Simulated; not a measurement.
**What isotropic strain −3.00 % does to CdGa2Se4**

The parent structure is CdGa$_{2}$Se$_{4}$ (space group I-4, No. 82; a = 5.726 Å, c = 10.781 Å).

The change: an isotropic linear strain of −3.00 %, atoms relaxed at fixed cell.

Level of theory: PBEsol, scalar-relativistic without spin-orbit coupling. k-mesh 8×8×8 (Γ-centred); smearing 0.05 eV (Fermi–Dirac).

| quantity | base | changed | shift |
|---|---|---|---|
| volume per atom | 25.25 Å³ | 23.05 Å³ | -2.205 Å³ |
| space group | I-4 (No. 82) | I-4 (No. 82) | – |
| shortest interatomic distance | 242.2 pm | 238.4 pm | -3.74 pm |
| energy relative to the base (free energy F) | 0 meV/atom | +27 meV/atom | +27 meV/atom |
| pressure (mean of the normal stresses, compression positive) | 0.00 GPa | 4.25 GPa | +4.25 GPa |
| band gap | 1.37 eV | 1.44 eV | +0.07 eV |
| gap character | direct at Γ | direct at Γ | – |
| mean gap deformation potential ΔEg/Δln V | – | -0.8 eV | – |
| width of the top valence band | 0.88 eV | 1.14 eV | +0.26 eV |
| electron mass | 0.18 mₑ along c, 0.11 mₑ across (at Γ) | 0.24 mₑ along c, 0.11 mₑ across (at Γ) | – |
| valence-band top at Γ (three highest levels, from the VBM) | 0.00, 0.00, -0.19 eV | 0.00, 0.00, -0.43 eV | – |
| valley order (the lowest conduction-band minima on the path, energy above the VBM, named in the base's zone) | Γ 1.37 eV; X (0, 0, 1/2) 2.09 eV; M (1/2, 1/2, 1/2) 2.43 eV | Γ 1.44 eV; X (0, 0, 1/2) 2.07 eV; M (1/2, 1/2, 1/2) 2.11 eV | – |
| largest internal atomic displacement | – | 0.091 Å | – |

Final structure:

```xyz
7
Lattice="-2.7772 2.7772 5.2288 2.7772 -2.7772 5.2288 2.7772 2.7772 -5.2288" Properties=species:S:1:pos:R:3 pbc="T T T"
Se     1.5921     1.3604     1.5073
Se     1.3604     3.9624    -1.5073
Se     1.1851     1.4168     6.7360
Se     1.4168    -1.1851     3.7215
Ga     0.0000     2.7772     2.6144
Ga     0.0000     0.0000     5.2288
Cd     0.0000     0.0000     0.0000
```

Cost of the whole job for the changed cell (relaxation, final SCF and bands): about 6 core-minutes (a rough figure).

Masses are band curvatures over ±0.01 Å⁻¹ around the edge. No phonon test of stability was made.
